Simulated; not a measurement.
## Defect calculation: S interstitial in silicon

Computed with PBE, PAW (plane waves to 420 eV). Cell: 64 sites, 2×2×2; final energies on a 2×2×2 shifted mesh. Site at the start: void with 4Si nearest. Charged cells carry a point-charge image correction with potential alignment at far atoms. Dielectric constants: PBE linear response of the host. Host gap at this level: 0.61 eV. Finite-size and sampling errors can reach tenths of an eV here. Levels are measured in PBE's own, too narrow, gap. Spin–orbit coupling is left out. Each state is the lowest found from its start.

Formation energies E_f are given with the Fermi level at the valence-band maximum. Chemical conditions: impurity bounded by its compound with the host (Δμ(S) = -1.03 eV, bounded by SiS2 (Ibam); only phases computed here count, gases as isolated molecules at 0 K). Reference phases: S: S8 molecule in a box.

The name describes the start; the neighbours show where the added atom ended.

```tsv
charge	moment (μB)	point group	largest move off a lattice site (Å)	neighbours of the added atom at the end (Å)	image correction with alignment (eV)	E_f, impurity bounded by its compound with the host (eV)
+1†	quenched	–	0.65	Si 2.13, Si 2.13, Si 2.68, Si 2.69, Si 3.03, Si 3.04	0.24	–
0	not spin-polarised	C2	0.64	Si 2.12, Si 2.12, Si 2.71, Si 2.71, Si 3.03, Si 3.03	0.00	2.66
−1†	fractional	–	0.13	Si 2.39, Si 2.39, Si 2.39, Si 2.39, Si 2.39, Si 2.40	-0.04	–
−2†	not spin-polarised	–	0.07	Si 2.37, Si 2.37, Si 2.37, Si 2.37	0.14	–
```

† Not settled in this cell, so no level is given: charge +1: a level filled in part, carriers not clearly localised, level within 0.1 eV of a band edge or past it; charge −1: fractional moment, a level filled in part, carriers not clearly localised, level within 0.1 eV of a band edge or past it; charge −2: level within 0.1 eV of a band edge or past it.

Point groups are those of the whole cell at tolerances of 0.03 and 0.1 Å ("near" where only the looser one holds); none is given for unsettled states.

Starting moments that weren't kept: charge +1 began with 1 μB and ended with 0.0; charge −1 began with 1 μB and ended with 0.3.

Flagged in the runs: a strain field that reaches the edge of the cell.
